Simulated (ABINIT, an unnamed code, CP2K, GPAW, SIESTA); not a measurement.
# One structure in several programs: WSe₂ (P6_3/mmc, 6 atoms in the cell)

Band-structure calculation.

```xyz
6
Lattice="1.6398 -2.8403 0.0000 1.6398 2.8403 0.0000 0.0000 0.0000 12.9587" Properties=species:S:1:pos:R:3 pbc="T T T"
W      1.6398     0.9468     3.2397
W      1.6398    -0.9468     9.7190
Se     1.6398     0.9468    11.3907
Se     1.6398    -0.9468     4.9113
Se     1.6398    -0.9468     1.5680
Se     1.6398     0.9468     8.0474
```

Shared settings, as the unnamed code writes them: kpoints.mp_grid.grid = 5 5 1; scf.occupations.method = fermi_dirac; scf.occupations.width = 0.02 eV. Potentials and cutoffs stand in the table.

```csv
code,model,gap along the path (eV),smallest direct gap (eV),cutoff
unnamed code,"PBE, default PAW files",0.98,1.56,default
CP2K,"PBE, GPW, DZVP-MOLOPT-PBE-GTH basis, GTH-PBE potentials (POTENTIAL_UZH)",0.97,1.56,grid 500 Ry
GPAW,"PBE, GPAW PAW datasets PBE (gpaw-data 1.0.1)",0.95,1.55,600 eV
ABINIT,"PBE, PAW (JTH v2.0 PBE PAW)",0.94,1.56,40 Ry
SIESTA,"GGA PBE, numerical atomic orbitals DZP, PseudoDojo PBE standard norm-conserving potentials (rewritten from UPF to PSML)",1.05,1.53,grid 400 Ry
```

Spin-orbit coupling is off in all five runs, though it splits the valence band of WSe₂ strongly at K.

The spread over the programs that give each value: gap along the path within 0.11 eV; smallest direct gap within 0.03 eV. The programs place their k-points differently along the path, and a coarse path can miss a band edge that lies between Γ and K, so differences of a few hundredths of an eV in the gap along the path needn't come from the potentials or bases.

CP2K and SIESTA use small atom-centred bases, whose incompleteness enters pressures, forces and empty levels differently from a plane-wave cutoff.

The starting cell has typed, rounded lattice constants, without a prior relaxation at this level. Its lattice was rescaled by a random factor within 2.5 % of one.

Left out of this page: Quantum ESPRESSO and Elk (not drawn, or without a comparable value); FLEUR (with a known weakness of the program).

Keys are those of the unnamed code.
